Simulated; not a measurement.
The reference is YN in the rock salt structure (space group Fm-3m, No. 225; a = 4.896 Å).

Structures relaxed with r2SCAN (PAW; 500 eV plane waves; spin-orbit coupling left out).

Base:

Simulated powder pattern, Co Kα, λ = 1.79026 Å (kinematic, ideal powder, no thermal factors, no anomalous dispersion; the 14 strongest lines at most, above 2 %, up to 2θ = 90°):

| 2θ (°) | I/Imax (%) | hkl |
|---|---|---|
| 36.93 | 100 | (111) |
| 42.90 | 92 | (200) |
| 62.28 | 59 | (220) |
| 74.66 | 44 | (311) |
| 78.60 | 20 | (222) |

One thing is altered: an isotropic linear strain of −1.00 %, atoms relaxed at fixed cell.

### Question
How do the reflections move or split?

### Answer

Simulated powder pattern, Co Kα, λ = 1.79026 Å (kinematic, ideal powder, no thermal factors, no anomalous dispersion; the 14 strongest lines at most, above 2 %, up to 2θ = 90°):

```csv
2θ (°),I/Imax (%),hkl
37.31,100,(111)
43.35,92,(200)
62.98,59,(220)
75.55,44,(311)
79.55,20,(222)
```

The indices refer to the base's conventional cell; one index is shown for lines that coincide.

No phonon test of stability was made.
